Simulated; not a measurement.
Base system: InSb in the zinc blende structure (space group F-43m, No. 216; a = 6.5559 Å). Axes: x, y, z lie along the cube axes.

All numbers come from r2SCAN (plane waves to 500 eV, PAW, no SOC).

Strains are applied to the cell and any free atomic positions relax; under biaxial strain the out-of-plane vector relaxes too.

One change was made to it. Results:

The valley order (the lowest conduction-band minima on the path, energy above the VBM, named in the base's zone) becomes Γ 0.01 eV; L along [1-1-1] 0.60 eV; L along [1-11] 0.80 eV; a point along [010], about 0.8 Å⁻¹ from Γ 1.36 eV (base: Γ 0.02 eV; L along ⟨111⟩ 0.77 eV; a point along ⟨100⟩, about 0.8 Å⁻¹ from Γ 1.48 eV); the pressure (mean of the normal stresses, compression positive) stays 0.0 GPa; the energy grows by 1.8 meV/atom.

**Question.** What was done to the base?
A) biaxial strain +0.57 %, plane normal [001], relaxed out of plane
B) tensor shear ε_xz = +1.18 %
C) biaxial strain −1.22 %, plane normal [111], relaxed out of plane

**Answer.** B, tensor shear ε_xz = +1.18 %. For comparison, the valley order in the other runs: biaxial strain −1.22 %, plane normal [111], relaxed out of plane gives Γ 0.08 eV; L along [1-11] 0.70 eV; L along [111] 0.93 eV; a point along [100], about 0.8 Å⁻¹ from Γ 1.39 eV; biaxial strain +0.57 %, plane normal [001], relaxed out of plane gives Γ 0.05 eV; L along [1-1-1] 0.77 eV; a point along [001], about 0.8 Å⁻¹ from Γ 1.43 eV; a point along [100], about 0.8 Å⁻¹ from Γ 1.52 eV.

Spin-orbit coupling, missing from the scalar runs, can matter with Sb. The levels and masses belong to the bands next to the band gap. No phonon test of stability was made. All final runs are without spin polarisation.

The program is a first-principles code.
